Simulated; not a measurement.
# (BP)7/(ZnO)7 zinc blende (110) superlattice on BP (ZnO held in this type, which need not be the stable form)

A (110) superlattice of 7 layers of BP and 7 of ZnO (both in the zinc blende type), in-plane lattice that of BP; the cell holds B7P7Zn7O7 (ZnO held in this type, which need not be the stable form).

Values marked by level come from PBE (plane waves to 420 eV, PAW); HSE06 (plane waves to 420 eV, PAW). Geometries and values that name no level are of the first. No spin–orbit coupling; PBE gaps are too small against experiment. Its k-point mesh 7×5×1, Fermi–Dirac width 0.01 eV. HSE06 ran on meshes of its own (5×4×1); its edges and gaps are taken over the mesh and over extra points off it, mostly where PBE has its edges.

The period comes out as 22.84 Å and the in-plane lattice vector comes out as 3.216 Å. The strain of bulk ZnO held on this lattice, in plane and along the normal is -1.51 %, then +1.45 % and the PBE gap of the superlattice over the mesh and listed points off it is under 0.05 eV. The HSE06 gap of the superlattice over the mesh and listed points off it comes out as 0.29 eV.

```xyz
28
Lattice="3.2162 0.0000 0.0000 0.0000 4.5485 0.0000 0.0000 0.0000 22.8434" Properties=species:S:1:pos:R:3 pbc="T T T"
B      0.0000    -0.2359    -0.1092
P      1.6081     0.8816     0.0707
B      1.6081     2.0183     1.6446
P      0.0000     3.1480     1.5684
B      0.0000    -0.2517     3.1970
P      1.6081     0.8827     3.2284
B      1.6081     2.0154     4.8229
P      0.0000     3.1533     4.8229
B      0.0000    -0.2517     6.4489
P      1.6081     0.8827     6.4175
B      1.6081     2.0183     8.0013
P      0.0000     3.1480     8.0775
B      0.0000    -0.2359     9.7550
P      1.6081     0.8816     9.5752
Zn     1.6081     2.3984    11.2618
O      0.0000     3.6619    11.1294
Zn     0.0000     0.2603    12.8867
O      1.6081     1.4195    12.9862
Zn     1.6081     2.5501    14.6116
O      0.0000     3.7179    14.5581
Zn     0.0000     0.2605    16.2447
O      1.6081     1.4279    16.2447
Zn     1.6081     2.5501    17.8777
O      0.0000     3.7179    17.9312
Zn     0.0000     0.2603    19.6026
O      1.6081     1.4195    19.5032
Zn     1.6081     2.3984    21.2275
O      0.0000     3.6619    21.3600
```
